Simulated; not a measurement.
Worked example: self-consistent single point of Fe₂O₃ (R-3c, 10 atoms in the cell) in the unnamed code.

Computed with LDA (PW92)+U, harder PAW files (source: dft) made with PBE (plane waves; the unnamed code).

```
Fe2O3
1.0
    2.57141     1.48460     4.63735
   -2.57141     1.48460     4.63735
    0.00000    -2.96921     4.63735
Fe O
4 6
Cartesian
  0.00000   0.00000  11.89229
  0.00000   0.00000   2.01975
  0.00000   0.00000   8.97577
  0.00000   0.00000   4.93627
 -0.78531   1.60901   5.79668
  0.78531  -1.60901   8.11536
 -1.00079  -1.48460   5.79668
  1.00079   1.48460   8.11536
  1.78610  -0.12441   5.79668
 -1.78610   0.12441   8.11536
```
Moments meant for the start (each program seeds them in its own way; μB, in the order of the atoms Fe Fe Fe Fe O O O O O O): 4.0 4.0 4.0 4.0 0.0 0.0 0.0 0.0 0.0 0.0.

Reference input (self-consistent single point, DFT, LDA (PW92)+U, plane waves, harder PAW files (source: dft) made with PBE): basis.ecutwfc = 930 eV; kpoints.mp_grid.grid = 5 5 5; hamiltonian.xc = lda; hamiltonian.pseudopotentials = {kind: paw, source: dft}; hamiltonian.hubbard.sites = [{species: Fe, l: d, u_eff: 5.3}] eV; hamiltonian.hubbard.projectors = ortho-atomic; magnetization.spin_polarized = true; scf.occupations.method = gaussian; scf.occupations.width = 0.1 eV. This run's input differs from it in these lines:

Unnamed-code input:
```diff
@@ -18,3 +18,3 @@
 basis:
-  ecutwfc: 930.0
+  ecutwfc: 745.0
 kpoints:
```

Log, with long lists cut:

```
SCF iter   1: F=—  HF=-21004.424354 eV  |F-HF|=—  |Δ(HF+E_count)|=         —  Δρ=7.19e-2 (↑5.85e-2 ↓7.19e-2)  dr2=8.49e0  dr2_m=1.64e0  M=17.946 μB ∫|m|=17.946 μB  β_m=1.00  ethr=3.10e-3  ⟨swp⟩=5.2  Hψ=8822  notcnv=0  defer=9
all-band conjugate gradients solve this SCF's bands
preconditioner: auto → Kerker (q_TF=auto, 2.701 Å⁻¹)
spin=Collinear: Kerker preconditioning applied to the charge; magnetization (m = ρ↑ − ρ↓) channel mixes plain (no charge-response kernel on spin).
   [... lines left out ...]
SCF iter  13: F=—  HF=-21005.518622 eV  |F-HF|=—  |Δ(HF+E_count)|=   4.12e-7  Δρ=8.94e-6 (↑6.41e-6 ↓8.94e-6)  dr2=1.56e-7  dr2_m=2.37e-8  M=20.000 μB ∫|m|=20.000 μB  β_m=0.97  ethr=2.67e-9  ⟨swp⟩=2.3  Hψ=3183  notcnv=0  defer=262
SCF iter  14: F=-21005.518622 eV  HF=-21005.518622 eV  |F-HF|=5.10e-8  |Δ(HF+E_count)|=   3.56e-9  Δρ=4.94e-6 (↑4.86e-6 ↓4.94e-6)  dr2=5.49e-8  dr2_m=4.18e-9  M=20.000 μB ∫|m|=20.000 μB  ethr=1.00e-10  ⟨swp⟩=9.6  Hψ=9827  notcnv=0
SCF 1 converged in 14 iterations: F = -21005.518622 eV  dr2 = 5.49e-8
WARN: an SCF from antiferromagnetic starting moments (-4.07, -4.07, 4.07, 4.07, 0.00, 0.00, 0.00, 0.00, 0.00, 0.00 Bohr magnetons, atom by atom) was not made, …
Magnetization: 20.0000 μB (60.0000 up, 40.0000 down)
   [... lines left out ...]
Absolute magnetization: 20.0000 μB (∫|ρ↑−ρ↓|, with the PAW one-centre terms)
Free energy (F): -21005.518622 eV
Fermi energy:    10.627636 eV
   [... lines left out ...]
--- Stress (GPa, compression-positive) ---
      -10.241952       0.000000       0.000000
       -0.000000     -10.241952      -0.000000
        0.000000      -0.000000     -10.148089
  P = ⅓ Tr σ = -10.2107 GPa (-102.107 kbar)
  The stress holds the Pulay correction. Without it, at fixed plane waves, as pw.x and ABINIT print it: P = -11.9004 GPa
Occupation matrices written to occupation_matrices
```

The run converged in 14 iterations. 

The starting cell comes from a database of computed structures (which also holds hypothetical and non-ambient phases and stackings), without a prior relaxation at this level. Its lattice was rescaled by a random factor within 2.5 % of one. The magnetic order is the one reached from the typed start; others were not searched systematically. With U or open f shells several self-consistent states can exist. The program warned that, by what it read of turns of the moments, another magnetic order lies lower. The unnamed code's pressure includes its estimate of the finite-basis (Pulay) stress. Without the estimate this run gives -11.90 GPa. The cutoff lies below the one recommended for these files.

These are the values that this program gave, and no reference: magnets with a U can end in a higher state.

Cost on one core of a shared machine: roughly 60 s.
